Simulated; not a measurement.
Base system: Ce in the fcc (Cu type) structure (space group Fm-3m, No. 225; a = 4.5898 Å; relaxed with 0.1 eV smearing). Axes: x, y, z lie along the cube axes.

Method: PBEsol (plane waves to 420 eV, PAW, scalar-relativistic without spin-orbit coupling), earlier PAW set.

A first run, uniaxial strain ε_yy = +1.17 %, gives secant values C11 ≈ 65 GPa and C12 ≈ 36 GPa from its stress. A second run applies biaxial strain +2.05 %, plane normal [001], relaxed out of plane.

Q: What does linear elasticity predict for −ε⊥/ε∥ in the second run, and what does the run give?

A: Linear elasticity: 2 C12/C11 = 1.11. The run gives 0.83; any difference comes from nonlinear terms at these strains and numerical noise.

Open 4f shells without U are poorly described, and the f state was not checked. Whether these cells are dynamically stable was not tested. All final runs are without spin polarisation.

The program is a first-principles code.
